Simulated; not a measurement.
Take TiO2 in the rutile structure (space group P4_2/mnm, No. 136) as the base.

```
CELL_PARAMETERS angstrom
      4.64353     0.00000     0.00000
      0.00000     4.64353     0.00000
      0.00000     0.00000     2.96370
ATOMIC_POSITIONS crystal
  Ti 0.00000 0.00000 0.00000
  Ti 0.50000 0.50000 0.50000
  O  0.30512 0.30512 0.00000
  O  0.80512 0.19488 0.50000
  O  0.19488 0.80512 0.50000
  O  0.69488 0.69488 0.00000
```

Cartesian axes are those of the cell as printed.

Level of theory: plane-wave PAW DFT at the PBE level (unnamed code 420 eV), no SOC, earlier PAW set.

Before the change:

```
Property                              Result
---------------------  ---------------------
Band gap                             1.86 eV
Valence-band top at Γ  0.00, -0.42, -0.42 eV
```

Modification: strain tensor (xx, yy, zz, yz, xz, xy) = (−0.88, −1.69, +0.61, −0.29, −0.49, +0.34) %; the atoms relax in the strained cell.

Task: What happens to the band gap, stress, valence-band top at Γ and largest internal atomic displacement?

Result: The band gap is still 1.86 eV; the stress (xx, yy, zz, yz, xz, xy; compression positive) comes out as (4.64, 5.29, 1.17, 0.69, 1.19, -1.54) GPa; the valence-band top at Γ (three highest levels, from the VBM) changes from 0.00, -0.42, -0.42 eV to 0.00, -0.43, -0.46 eV; the largest internal atomic displacement comes out as 0.015 Å.

Whether these cells are dynamically stable was not tested. The final runs are not spin-polarised.
